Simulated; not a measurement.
Base system: Mg$_{2}$Ge in the anti-fluorite structure (space group Fm-3m, No. 225; a = 6.4212 Å).

Levels (PAW, earlier PAW set): PBE (420 eV, no spin-orbit coupling); HSE06 (420 eV, spin-orbit coupling left out); PBE+SOC (420 eV, with spin-orbit coupling); HSE06+SOC (420 eV, noncollinear with spin-orbit coupling).

One geometry, relaxed with PBE, under each level:

Notes on the quantities. hole mass: degenerate bands, along [100].

The valence-band top lists the three highest levels at Γ (Kramers pairs under SOC), from the VBM.

```csv
level,band gap,lowest conduction level above the VBM at special points,valence-band top at Γ,electron mass,hole mass,pressure
PBE,0.17 eV,X 0.17 eV; K 0.70 eV; U 0.70 eV; Γ 0.95 eV,"0.00, 0.00, 0.00 eV","0.55 mₑ along k, 0.19 mₑ across (at X)",–,0.00 GPa
HSE06,0.53 eV,X 0.53 eV; K 1.14 eV; U 1.14 eV; Γ 1.59 eV,–,–,–,–
PBE+SOC,0.10 eV,X 0.10 eV; K 0.64 eV; U 0.64 eV; L 0.87 eV,"0.00, 0.00, -0.19 eV","0.55 mₑ along k, 0.19 mₑ across (at X)","0.090, 0.33 mₑ (at Γ)",-0.01 GPa
HSE06+SOC,0.46 eV,X 0.46 eV; K 1.07 eV; U 1.07 eV; Γ 1.52 eV,"0.00, 0.00, -0.21 eV",–,–,–
```

Single points use the geometry relaxed with PBE. HSE06 was sampled on its mesh, a few special points and the semilocal edge points, so its gap is an upper bound. Differences between runs with and without spin-orbit coupling are approximate. Effective masses come from finite differences of ±0.01 Å⁻¹. Along k means along the line from Γ to the band edge. No phonon test of stability was made. A zero or small gap of Mg2Ge can be the functional's error rather than a property of the material.
